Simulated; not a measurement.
```
CELL_PARAMETERS angstrom
     -0.01122     5.67897     5.68431
      5.67309     0.00000     5.67309
      5.67506     5.66973    -0.00197
ATOMIC_POSITIONS crystal
  In 0.99888 0.99954 0.99989
  In 0.99917 0.99970 0.50144
  In 0.99888 0.50168 0.99989
  Al 0.99960 0.50031 0.49978
  Ga 0.50040 0.99978 0.00003
  Ga 0.49934 0.00076 0.49981
  Al 0.49934 0.50008 0.00051
  Ga 0.49934 0.50008 0.49981
  P  0.14197 0.11934 0.11935
  P  0.13527 0.13689 0.61403
  P  0.13675 0.61323 0.13679
  P  0.13527 0.61381 0.61403
  P  0.60983 0.13097 0.12945
  P  0.61051 0.12971 0.63007
  P  0.60983 0.62975 0.12945
  P  0.62560 0.62435 0.62570
```

The mixing enthalpy is taken against the end members in the zinc blende type, relaxed in the same cell and mesh.

Computed with PBE (plane waves to 420 eV, PAW). No spin–orbit coupling; PBE gaps are too small against experiment. Its k-point mesh 4×4×4, Fermi–Dirac width 0.01 eV.

Question: Give the composition and order of this alloy cell, and its volume, bond lengths, mixing enthalpy and gap.

Answer: A 16-atom cell of (Al,Ga,In)P started in the zinc blende structure, site fractions Al 0.250, Ga 0.375, In 0.375, short-range order -0.08 in the first shell of the mixed sites (0 is random, a negative value favours unlike neighbours), space group Cm at the end.
| Item | Value |
|---|---|
| volume per atom | 22.88 Å³ |
| In–P bonds | 2.531 Å on average, from 2.507 to 2.556 (12) |
| Ga–P bonds | 2.422 Å on average, from 2.354 to 2.466 (12) |
| Al–P bonds | 2.411 Å on average, from 2.382 to 2.457 (8) |
| mixing enthalpy per site of the mixed sublattice | 62 meV |
| departure of the mean lattice parameter from Vegard's line | under 0.15 %, inside the noise of the relaxations |
| PBE gap over the mesh and listed points off it | 1.00 eV |
